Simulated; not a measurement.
Competing configurations of interstitial Li in 4H silicon carbide, charge +1, each relaxed. Neighbours of the defect centre in Å:

A. started at void with 4C nearest: C 1.90, C 1.90, C 1.90, C 1.90
B. started at void with 3C3Si nearest: C 1.95, C 1.95, C 1.95, Si 2.21, Si 2.21, Si 2.21
C. started at void with 4Si nearest: Si 2.05, Si 2.05, Si 2.05, Si 2.05, C 2.16, C 2.17, C 2.17, C 2.17 (the shell may go on)

The numbers are results of PBE, PAW (plane waves to 420 eV), not measurements. Cell and caveats: 96-site cell; 2×2×2 shifted k-points; host gap 2.23 eV; charged states image-corrected; not converged in cell size; flagged in the runs: for some of the defects a host whose relaxation on this sampling wasn't shown to rest.

A is the lowest of those found; B lies 0.19 eV above it, C lies 1.32 eV above it.
